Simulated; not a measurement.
# Input and output of a self-consistent single point for MnS (R3m, 2 atoms in the cell) (unnamed code)

Computed with PBEsol, default PAW files made with PBE (plane waves; the unnamed code).

The input file:

Unnamed-code input:
```yaml
crystal:
  lattice:
    - [0.000000, 2.480885, 2.480885]
    - [2.480885, 0.000000, 2.480885]
    - [2.480885, 2.480885, 0.000000]
  atoms:
    - { symbol: Mn, position: [0.005818, 0.005818, 0.005818], spin: 4.0 }
    - { symbol: S, position: [0.250000, 0.250000, 0.250000] }
basis:
  ecutwfc: 420.0
kpoints:
  mp_grid:
    grid: [11, 11, 11]
hamiltonian:
  xc: pbesol
  pseudopotentials:
    kind: paw
magnetization:
  spin_polarized: true
scf:
  occupations:
    method: gaussian
    width: 0.1
output:
  forces: true
  eigenvalues: true
  stress: true
```

Log, with long lists cut:

```
WARN dft: RAYON_NUM_THREADS=1 ignored (pool sized by the plan → 1); use --threads N
Pseudopotentials: kind: paw
Pseudopotential: Mn, paw, valence charge 15
Pseudopotential: S, paw, valence charge 6
Crystal: 2 atoms, lattice volume = 30.539 Å³
Basis set: ecut = 420 eV, 609 PW (Γ), exchange–correlation on 48×48×48 points (8 copies of the dense FFT grid, shifted against one another)
Bands: 17, of which v1, the nominal top of the filled ones, is band 11 counted from 1 (10 counted from 0)
Symmetry: 6 space group operations
Space group: R3m (ITA 160), of the structure as read, at distance tolerance 3.1e-5 Å
Magnetic group: BNS 160.65 (UNI 1295), of the structure as read, at distance tolerance 3.1e-5 Å
k-points: 146 of 1331 (time reversal used)
PAW frozen core: Mn, regenerated for the run's functional, and the local potential with it
PAW frozen core: S, regenerated for the run's functional, and the local potential with it
Initial density: superposition of atomic densities (chi_scale 0.1, normalization cell, long waves kept (reshape's long-wave potential 0.00 eV rms))
Starting moments: Σ|m| = 4 μB on 1 of 2 sites
Initial wavefunctions: pseudopotential atomic-orbital guess
Eigensolver: davidson
Functional: x = pbesol(κ = 0.804, μ = 0.12345679012345678), c = pbesol(β = 0.046)
SCF iter   1: F=—  HF=-4752.788205 eV  |F-HF|=—  |Δ(HF+E_count)|=         —  Δρ=7.07e-2 (↑3.72e-2 ↓7.07e-2)  dr2=8.50e-1  dr2_m=7.00e-1  M=3.052 μB ∫|m|=3.109 μB  β_m=0.30  ethr=3.10e-3  ⟨swp⟩=5.1  Hψ=24943  notcnv=0
Mixer restart at iter 1: flushing history
all-band conjugate gradients solve this SCF's bands
preconditioner: auto → Kerker (q_TF=auto, 2.563 Å⁻¹)
spin=Collinear: Kerker preconditioning applied to the charge; magnetization (m = ρ↑ − ρ↓) channel mixes plain (no charge-response kernel on spin).
SCF iter   2: F=—  HF=-4753.400562 eV  |F-HF|=—  |Δ(HF+E_count)|=   6.12e-1  Δρ=7.04e-2 (↑4.91e-2 ↓7.04e-2)  dr2=5.23e-1  dr2_m=9.26e-1  M=2.696 μB ∫|m|=2.783 μB  β_m=0.65  ethr=3.10e-3  ⟨swp⟩=2.0  Hψ=8628  notcnv=0  defer=481
SCF iter   3: F=—  HF=-4754.070732 eV  |F-HF|=—  |Δ(HF+E_count)|=   6.70e-1  Δρ=6.32e-2 (↑5.52e-2 ↓6.32e-2)  dr2=2.49e-1  dr2_m=9.42e-1  M=2.157 μB ∫|m|=2.278 μB  β_m=0.24  ethr=2.49e-3  ⟨swp⟩=2.1  Hψ=7050  notcnv=0  defer=481
SCF iter   4: F=—  HF=-4754.079720 eV  |F-HF|=—  |Δ(HF+E_count)|=   8.99e-3  Δρ=5.83e-2 (↑4.43e-2 ↓5.83e-2)  dr2=1.74e-1  dr2_m=7.12e-1  M=1.592 μB ∫|m|=1.726 μB  β_m=0.23  ethr=1.18e-3  ⟨swp⟩=2.9  Hψ=10475  notcnv=0  defer=466
SCF iter   5: F=—  HF=-4754.265336 eV  |F-HF|=—  |Δ(HF+E_count)|=         —  Δρ=4.36e-2 (↑4.20e-2 ↓4.36e-2)  dr2=2.33e-2  dr2_m=4.97e-1  M=0.534 μB ∫|m|=0.634 μB  β_m=0.62  ethr=8.26e-4  ⟨swp⟩=3.1  Hψ=9551  notcnv=0  defer=454
Mixer restart at iter 5: flushing history
SCF iter   6: F=—  HF=-4754.315756 eV  |F-HF|=—  |Δ(HF+E_count)|=   5.04e-2  Δρ=2.76e-2 (↑2.76e-2 ↓2.33e-2)  dr2=1.08e-2  dr2_m=1.75e-1  M=0.425 μB ∫|m|=0.491 μB  β_m=0.81  ethr=1.11e-4  ⟨swp⟩=1.9  Hψ=8199  notcnv=0  defer=524
SCF iter   7: F=—  HF=-4754.337991 eV  |F-HF|=—  |Δ(HF+E_count)|=   2.22e-2  Δρ=7.39e-3 (↑7.39e-3 ↓6.18e-3)  dr2=3.62e-2  dr2_m=1.68e-4  M=0.285 μB ∫|m|=0.307 μB  β_m=0.61  ethr=5.15e-5  ⟨swp⟩=2.2  Hψ=9481  notcnv=0  defer=524
SCF iter   8: F=—  HF=-4754.328802 eV  |F-HF|=—  |Δ(HF+E_count)|=   9.19e-3  Δρ=9.44e-4 (↑9.21e-4 ↓9.44e-4)  dr2=1.40e-4  dr2_m=1.75e-4  M=0.290 μB ∫|m|=0.311 μB  β_m=0.74  ethr=5.15e-5  ⟨swp⟩=2.0  Hψ=10281  notcnv=0  defer=519
SCF iter   9: F=—  HF=-4754.329532 eV  |F-HF|=—  |Δ(HF+E_count)|=   7.31e-4  Δρ=4.54e-4 (↑1.59e-4 ↓4.54e-4)  dr2=6.26e-5  dr2_m=1.26e-5  M=0.295 μB ∫|m|=0.317 μB  β_m=0.87  ethr=6.66e-7  ⟨swp⟩=2.2  Hψ=7361  notcnv=0  defer=519
SCF iter  10: F=—  HF=-4754.329605 eV  |F-HF|=—  |Δ(HF+E_count)|=   7.26e-5  Δρ=3.33e-4 (↑1.25e-4 ↓3.33e-4)  dr2=5.04e-5  dr2_m=4.59e-6  M=0.293 μB ∫|m|=0.314 μB  β_m=0.93  ethr=2.98e-7  ⟨swp⟩=1.7  Hψ=5523  notcnv=0  defer=519
SCF iter  11: F=—  HF=-4754.329602 eV  |F-HF|=—  |Δ(HF+E_count)|=   3.37e-6  Δρ=3.27e-5 (↑2.87e-5 ↓3.27e-5)  dr2=7.82e-7  dr2_m=4.62e-8  M=0.291 μB ∫|m|=0.312 μB  β_m=0.97  ethr=2.40e-7  ⟨swp⟩=2.6  Hψ=6883  notcnv=0  defer=519
SCF iter  12: F=—  HF=-4754.329602 eV  |F-HF|=—  |Δ(HF+E_count)|=   3.32e-7  Δρ=1.35e-5 (↑1.35e-5 ↓9.11e-6)  dr2=1.13e-7  dr2_m=1.40e-8  M=0.292 μB ∫|m|=0.312 μB  β_m=0.98  ethr=3.72e-9  ⟨swp⟩=2.1  Hψ=6516  notcnv=0  defer=519
SCF iter  13: F=—  HF=-4754.329602 eV  |F-HF|=—  |Δ(HF+E_count)|=   1.34e-8  Δρ=3.32e-6 (↑3.32e-6 ↓2.22e-6)  dr2=2.52e-9  dr2_m=1.35e-9  M=0.291 μB ∫|m|=0.312 μB  β_m=0.99  ethr=5.37e-10  ⟨swp⟩=2.3  Hψ=7268  notcnv=0  defer=519
SCF iter  14: F=-4754.329602 eV  HF=-4754.329602 eV  |F-HF|=4.09e-9  |Δ(HF+E_count)|=   4.48e-9  Δρ=1.87e-6 (↑1.87e-6 ↓1.87e-6)  dr2=4.70e-9  dr2_m=1.31e-12  M=0.291 μB ∫|m|=0.312 μB  ethr=1.20e-11  ⟨swp⟩=6.4  Hψ=21153  notcnv=0
SCF 1 converged in 14 iterations: F = -4754.329602 eV  dr2 = 4.70e-9
WARN: the starting moments were not kept: the SCF closed with an absolute magnetisation of 3.1e-1 μB, where they sum to 4 μB in size (1 site) …
SCF converged after 14 iterations
Magnetization: 0.2914 μB (10.6457 up, 10.3543 down)
Absolute magnetization: 0.3123 μB (∫|ρ↑−ρ↓|, with the PAW one-centre terms)
Spin contamination: 0.0036 ħ² per cell (⟨S²⟩ above its minimum at these occupations)
Per-site moments (μB) at R_I (Å): [(0.24909136021954562, 0.8656350954581493), (-0.004374771692403708, 0.8656350954581493)]
Free energy (F): -4754.329602 eV
Harris-Foulkes:  -4754.329602 eV  (|F-HF|=4.09e-9)
Internal energy: -4754.317199 eV  (E = F + TS)
E sigma→0 (E₀):  -4754.323401 eV
Entropy (-TS):   -0.012403 eV (-6.201 meV/atom)
Fermi energy:    11.467808 eV
--- Per-component energies (eV) ---
  E_band       = -263.960081
  E_kinetic    = 420.205873
  E_local      = -2452.117047  (includes V_loc(G=0)·N_el)
  E_nonlocal   = 270.772779
  E_hartree    = 1018.158465
  E_xc         = -210.940101
  E_vxc        = -235.133769  (∫ρ·V_xc dr)
  E_paw        = -1855.000018  (= ΣΔE_a)
  E_vpaw       = -304.001264  (= ΣTr[D̂ρ^β])
  E_aug_tail   = -0.000009  (compensation charges beyond the density's cutoff)
  E_ewald      = -1945.628740
  E_core_change = 0.231600  (= ΣΔE_core)
  E_smearing   = -0.012403  (= −TS)
  E_closure    = 0.000000  (closes the sum)
  Σ components = -4754.329602   (vs F -4754.329602, Δ=0.00e0)
--- Forces (eV/Å), atoms counted from 1 ---
  atom   1  Mn    -0.43415401    -0.43415401    -0.43415401
  atom   2  S      0.43415224     0.43415224     0.43415224
  max |Σ_I F_I| component: 1.77e-6 eV/Å
--- Stress (GPa, compression-positive) ---
       -3.992990       2.239105       2.239105
        2.239105      -3.992990       2.239105
        2.239105       2.239105      -3.992990
  P = ⅓ Tr σ = -3.9930 GPa (-39.930 kbar)
  The stress holds the Pulay correction. Without it, at fixed plane waves, as pw.x and ABINIT print it: P = -4.0133 GPa
--- Band table (eV; the first three rows and the last of 292) ---
  k-point 0 ↑: bands = ["-67.2982", "-36.2514", "-36.2146", "-36.2146", "-3.7756", "6.6434", "6.8062", "6.8062", "10.5558", "10.5558", "14.9231", "14.9803", "14.9803", "15.3609", "19.1403", "19.1988", "19.1988"]
  k-point 1 ↑: bands = ["-67.2981", "-36.2519", "-36.2163", "-36.2149", "-3.6898", "6.5899", "6.7191", "6.8284", "10.5329", "10.5366", "14.3571", "14.8856", "15.0034", "15.6840", "19.1290", "19.3667", "19.3733"]
  k-point 2 ↑: bands = ["-67.2977", "-36.2535", "-36.2210", "-36.2157", "-3.4491", "6.1727", "6.7821", "6.8821", "10.4964", "10.5147", "13.4248", "14.6193", "14.6678", "16.3589", "19.1188", "19.7224", "19.8050"]
  k-point 145 ↓: bands = ["-67.0115", "-36.0196", "-35.9299", "-35.9288", "-2.4318", "4.9403", "7.1063", "7.2742", "10.7889", "11.0006", "11.1772", "13.0660", "13.2432", "17.2299", "19.6439", "20.1877", "21.9184"]
```

The run converged in 14 iterations.

The starting cell comes from a database of computed structures (which also holds hypothetical and non-ambient phases and stackings), without a prior relaxation at this level. Its lattice was rescaled by up to half a per cent. One atom was moved a little off its site on purpose. The moments shrank to a small part of their start, a low-spin metallic state that need not be the lowest. Real MnS is a high-spin antiferromagnetic semiconductor, and this slightly distorted zinc-blende cell is much smaller than that of its real zinc-blende phase, so the energy, bands and pressure here don't describe the real material. The program warned that a starting moment was not kept. With a pressure of about -4 GPa the cell is away from its equilibrium volume at this level. The unnamed code's pressure includes its estimate of the finite-basis (Pulay) stress.
